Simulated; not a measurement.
```xyz
28
Lattice="4.2148 0.0000 0.0000 0.0000 5.9557 0.0000 0.0000 0.0000 30.6622" Properties=species:S:1:pos:R:3 pbc="T T T"
Ga     0.0000    -0.2233    -0.1107
Sb     2.1074     1.3140     0.0614
Ga     2.1074     2.7191     2.2972
Sb     0.0000     4.2837     2.1835
Ga     0.0000    -0.2668     4.4677
Sb     2.1074     1.2956     4.5267
Ga     2.1074     2.7250     6.7589
Sb     0.0000     4.2877     6.7589
Ga     0.0000    -0.2668     9.0502
Sb     2.1074     1.2956     8.9912
Ga     2.1074     2.7191    11.2206
Sb     0.0000     4.2837    11.3343
Ga     0.0000    -0.2233    13.6286
Sb     2.1074     1.3140    13.4565
Hg     2.1074     3.0489    15.5604
S      0.0000     4.6514    15.6937
Hg     0.0000     0.2813    17.8482
S      2.1074     1.7508    17.8410
Hg     2.1074     3.2146    19.9747
S      0.0000     4.7155    19.9453
Hg     0.0000     0.2226    22.0900
S      2.1074     1.7304    22.0900
Hg     2.1074     3.2146    24.2054
S      0.0000     4.7155    24.2348
Hg     0.0000     0.2813    26.3319
S      2.1074     1.7508    26.3391
Hg     2.1074     3.0489    28.6197
S      0.0000     4.6514    28.4864
```

Values marked by level come from PBE (plane waves to 420 eV, PAW); HSE06 (plane waves to 420 eV, PAW); HSE06 with spin-orbit coupling (plane waves to 420 eV, PAW). Geometries and values that name no level are of the first. Values not marked SOC have no spin–orbit coupling. Its k-point mesh 7×5×1, Fermi–Dirac width 0.01 eV. HSE06 ran on meshes of its own (4×3×1, 5×4×5); its edges and gaps are taken over the mesh and over extra points off it, mostly where PBE has its edges.

### Question
This cell holds two materials in layers. Name them, and give its gap and band alignment.

### Answer
A (110) superlattice of 7 layers of GaSb and 7 of HgS (both in the zinc blende type), in-plane lattice that of InP; the cell holds Ga7Sb7Hg7S7 (HgS held in this type, which need not be the stable form). Offsets are the edge of HgS less that of GaSb.
```
Item                                                                                               Result
------------------------------------------------------------------------  -------------------------------
strain of bulk GaSb held on this lattice, in plane and along the normal   -4.09 and -4.17 %, then +2.89 %
strain of bulk HgS held on this lattice, in plane and along the normal    -0.52 and -0.60 %, then +0.56 %
PBE gap of the superlattice over the mesh and listed points off it                                0.10 eV
HSE06 gap of the superlattice over the mesh and listed points off it                        under 0.05 eV
HSE06+SOC gap of the superlattice over the mesh and listed points off it                    under 0.05 eV
valence offset with the HSE06 line-up                                                            -0.96 eV
conduction offset with the HSE06 line-up                                                         -1.04 eV
```
